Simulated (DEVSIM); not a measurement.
System: Mo/Ta2O5/SiO2/n-Si capacitor, at 400 K.

```
layer (left to right)  material  thickness (nm)  Nd (cm⁻³)
---------------------  --------  --------------  ---------
1                         Ta2O5            3.90          -
2                          SiO2            1.40          -
3                            Si             490     1.4e18
```

Metal gate on the left, work function 4.6 eV. Fixed charge at the semiconductor interface 0 cm⁻² (in units of +e); interface traps 4.1e10 cm⁻² eV⁻¹, uniform in energy, neutral level at 0.7 of the gap above the valence band.

The device is made up for the run: typed textbook-type constants, with dimensions and the other settings drawn at random. Values at 300 K; Nc and Nv go as T^1.5, mobilities as T to minus their exponent, the gap by Varshni's rule with the affinity fixed.

```csv
parameter,Ta2O5,SiO2,Si
gap (eV),4.4,9,1.124
affinity (eV),3.3,0.9,4.05
permittivity,24,3.9,11.7
Nc (cm⁻³),-,-,2.86e19
Nv (cm⁻³),-,-,3.1e19
Varshni α (eV/K),-,-,0.000473
Varshni β (K),-,-,636
```

DEVSIM, 1D Poisson equation in equilibrium, Boltzmann statistics, complete ionisation; no quantum confinement or tunnelling. Metal contacts follow the ideal Schottky-Mott rule: no Fermi-level pinning, no interface dipoles.

Base results: capacitance of the dielectric stack (μF/cm²) 1.70; threshold voltage (band bending 2φF) (V) -0.80; minimum of the low-frequency capacitance (μF/cm²) 0.342; flat-band voltage (V) 0.43.

Q: What follows from this one change: fixed charge 0 → -2.4e+12 cm^-2?

A: capacitance of the dielectric stack little changed (1.70 μF/cm²); threshold voltage (band bending 2φF) -0.80 → -0.57 V; minimum of the low-frequency capacitance little changed (0.340 μF/cm²); flat-band voltage 0.43 → 0.66 V.

Q: What follows from this one change: interface trap density 4.1e+10 → 2e+12 cm^-2 eV^-1?

A: capacitance of the dielectric stack little changed (1.70 μF/cm²); threshold voltage (band bending 2φF) -0.80 → -0.92 V; minimum of the low-frequency capacitance 0.342 → 0.516 μF/cm²; flat-band voltage 0.43 → 0.47 V.

Q: What follows from this one change: temperature 400 → 450 K?

A: capacitance of the dielectric stack little changed (1.70 μF/cm²); threshold voltage (band bending 2φF) -0.80 → -0.75 V; minimum of the low-frequency capacitance 0.342 → 0.358 μF/cm²; flat-band voltage 0.43 → 0.41 V.

Q: What follows from this one change: gate work function 4.6 → 4.3 eV?

A: capacitance of the dielectric stack little changed (1.70 μF/cm²); threshold voltage (band bending 2φF) -0.80 → -1.10 V; minimum of the low-frequency capacitance little changed (0.342 μF/cm²); flat-band voltage 0.43 → 0.13 V.
